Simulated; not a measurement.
Defect: interstitial O in cubic BaSnO3, charge state -2. The step: one O atom jumps by itself (a rearrangement that moves the defect's centre by under 1 Å); the atom moves 0.52 Å along (0.00, -0.13, 0.00) of the unit cell; the moving atom starts with neighbours O at 2.66, O at 2.69; Sn at 2.08 Å and ends with O at 2.66, O at 2.69; Sn at 2.08 Å. A PBE band (plane-wave PAW, one k-point at (0.250, 0.250, 0.250), 60 host sites, 57 SCF runs with any check of the saddle's order, static, no finite-size correction) gives a forward barrier of 0.074 eV. The saddle point's order was not checked, and it lies on a symmetry element of the cell, where a band can be held. The charge state is imposed; whether it is stable for some Fermi level was not computed. Sites that were not tried may lie lower. The start lies 0.19 eV above the lowest site run (PBE).

Single points at the band's start and saddle point can refine it. Rough cost of one point, in units of the band's mean SCF on the same machine:

| Level | Cost of one point |
|---|---|
| PBE, a 2×2×2 k-point mesh shifted by half a step | about 4 |
| r2SCAN at 500 eV, one k-point at (0.250, 0.250, 0.250) | about 2 |

Which of these move the barrier by more than 0.1 eV, and how far does each move it?

Not one does. PBE, a 2×2×2 k-point mesh shifted by half a step: 0.00 eV; r2SCAN at 500 eV, one k-point at (0.250, 0.250, 0.250): +0.03 eV. Each functional is compared with PBE at the same k-points.

The program is a first-principles code.
